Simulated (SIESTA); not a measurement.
```
CELL_PARAMETERS angstrom
      3.54678    -2.22691     0.00000
      3.54678     2.22691     0.00000
     -2.39740     0.00000     7.45146
ATOMIC_POSITIONS crystal
  Sr 0.18563 0.82797 0.77013
  Sr 0.82117 0.17883 0.25000
  C  0.42227 0.12839 0.55761
  C  0.57773 0.87161 0.44239
  C  0.87161 0.57773 0.94239
  C  0.12839 0.42227 0.05761
```

Method: SIESTA with LDA PW92, numerical atomic orbitals DZP, PseudoDojo LDA standard norm-conserving potentials (rewritten from UPF to PSML).

The set-up and first iterations of a SIESTA log for SrC2 (P1, 6 atoms in the cell):

```
reinit: Reading from file input.fdf

reinit: System Name: SrC2
reinit: System Label: SrC2

coor:   Atomic-coordinates input format  =     Cartesian coordinates
coor:                                            (in Bohr units)

siesta: Atomic coordinates (Bohr) and species
siesta:      3.30461   2.70313  10.84438  1        1
siesta:      5.56983  -2.70313   3.52031  1        2
siesta:      1.16455  -1.23672   7.85183  2        3
siesta:      7.70989   1.23672   6.22939  2        4
siesta:      5.44468  -1.23672  13.27001  2        5
siesta:      3.42977   1.23672   0.81122  2        6

siesta: System type = bulk

initatomlists: Number of atoms, orbitals, and projectors:      6    70    68

siesta: ******************** Simulation parameters ****************************
redata: Spin configuration                          = none
redata: Time-Reversal Symmetry                      = T
redata: Number of Atomic Species                    =        2
   [... lines left out ...]
diag: Use parallel 2D distribution                  =   F
diag: Parallel block-size                           = 64
diag: Parallel distribution                         =     1 x     1
diag: Used triangular part                          = Lower
diag: Absolute tolerance                            =  0.100E-15
diag: Orthogonalization factor                      =  0.100E-05
diag: Memory factor                                 =  1.0000

superc: Internal auxiliary supercell:     5 x     7 x     3  =     105
superc: Number of atoms, orbitals, and projectors:    630   7350   7140

                        Begin CG opt. move =      0

superc: Internal auxiliary supercell:     5 x     7 x     3  =     105
superc: Number of atoms, orbitals, and projectors:    630   7350   7140

outcell: Unit cell vectors (Ang):
        3.546776   -2.226914    0.000000
        3.546776    2.226914    0.000000
       -2.397397    0.000000    7.451465

outcell: Cell vector modules (Ang)   :    4.187931    4.187931    7.827633
outcell: Cell angles (23,13,12) (deg):    105.0335    105.0335     64.2470
outcell: Cell volume (Ang**3)        :    117.7088
new_DM -- step:     1
Initializing Density Matrix...

Attempting to read DM from file... Failed...
DM filled with atomic data:

InitMesh: MESH = 48 x 48 x 90 = 207360
InitMesh: Mesh cutoff (required, used) =   400.000   403.184 Ry

stepf: Fermi-Dirac step function
        iscf     Eharris(eV)        E_KS(eV)     FreeEng(eV)     dDmax    Ef(eV) dHmax(eV)
   scf:    1    -2506.520065    -2512.441254    -2512.441254  1.588710 -7.879975  6.804971
   scf:    2    -2517.983241    -2515.498568    -2515.498568  0.132335 -4.308266  3.126124
   scf:    3    -2516.791770    -2516.429649    -2516.429649  0.163666 -5.222223  0.352595
   scf:    4    -2516.441519    -2516.438947    -2516.438947  0.021245 -5.322938  0.273167
   scf:    5    -2516.445940    -2516.442814    -2516.442814  0.009696 -5.449659  0.082763
```

The run relaxes the atoms in a fixed cell by conjugate gradients, with at most 40 steps and a force threshold of 0.001 eV/Å.

Q: Will this run converge, and how will it end?

A: The relaxation ended unconverged: it used up its 40 steps with a largest force of about 0.02 eV/Å, still above the threshold of 0.001 eV/Å. The SCF cycle of the first geometry, shown below, did converge. It gives no final result for the task that was set. The log goes on:

```
   [... 2 lines left out ...]
   scf:    8    -2516.443313    -2516.443311    -2516.443311  0.000179 -5.506151  0.002028
   scf:    9    -2516.443310    -2516.443310    -2516.443310  0.000187 -5.506209  0.002878
   scf:   10    -2516.443311    -2516.443311    -2516.443311  0.000110 -5.505965  0.000133
   scf:   11    -2516.443311    -2516.443311    -2516.443311  0.000005 -5.505966  0.000034
SCF Convergence by DM+H criterion
max |DM_out - DM_in|         :     0.0000053406
max |H_out - H_in|      (eV) :     0.0000337780
SCF cycle converged after 11 iterations

Using DM_out to compute the final energy and forces

siesta: E_KS(eV) =            -2516.4433

siesta: E_KS - E_eggbox =     -2516.4433

siesta: Atomic forces (eV/Ang):
     1   -0.042247    0.129326   -1.085868
     2   -0.012316   -0.131752    0.458751
     3    0.175261    1.273263    1.483073
     4   -0.155134   -1.201553   -1.220852
     5   -0.173182    1.120173   -0.674363
     6    0.207729   -1.189663    1.038520
   Tot    0.000111   -0.000205   -0.000739
   Max    1.483073
   Res    0.833726    sqrt( Sum f_i^2 / 3N )
   Max    1.483073    constrained

Stress tensor Voigt[x,y,z,yz,xz,xy] (kbar):       20.55       -9.35        3.89        0.25       -3.59        4.55
(Free)E + p*V (eV/cell)    -2516.8130
Target enthalpy (eV/cell)    -2516.4433

   [... lines left out ...]
outcell: Cell volume (Ang**3)        :    117.7088
        iscf     Eharris(eV)        E_KS(eV)     FreeEng(eV)     dDmax    Ef(eV) dHmax(eV)
siesta: FreeEng =     -2516.567996
siesta: Cell volume =        117.708783 Ang**3
siesta:         -27.12280156        -27.30143953  kBar
   [... lines left out ...]
              0.015   0.013   0.018   0.014   0.013
   4  4.336   1.060   0.251   0.972   0.911   0.759   0.100   0.109   0.100
   [... 5 lines left out ...]

mulliken: Qtot =       36.000

Mulliken Atomic Populations:
Atom #   charge [q] valence [e]  Species
     1     0.670845    9.329155  Sr
     2     0.670866    9.329134  Sr
     3    -0.334734    4.334734  C
     4    -0.336198    4.336198  C
     5    -0.336146    4.336146  C
     6    -0.334633    4.334633  C
 Total    -0.000000
```

The starting cell comes from a database of computed structures (which also holds hypothetical and non-ambient phases and stackings), without a prior relaxation at this level. Its lattice was rescaled by up to half a per cent. For this run, on top of that: one atom moved by 0.15 angstrom. Values carry the incompleteness of an atom-centred basis.

The run was DFT, LDA PW92, numerical atomic orbitals DZP, PseudoDojo LDA standard norm-conserving potentials (rewritten from UPF to PSML). Main settings of its input:

- XC.functional: LDA
- XC.authors: PW92
- potentials: PseudoDojo LDA standard
- PAO.BasisSize: DZP
- PAO.EnergyShift: 0.01 Ry
- MeshCutoff: 400 Ry
- kgrid.MonkhorstPack: 3 3 2
- OccupationFunction: FD
- ElectronicTemperature: 10 meV
- MaxSCFIterations: 150
- SCF.Mixer.Method: Pulay
- SCF.Mixer.Weight: 0.25
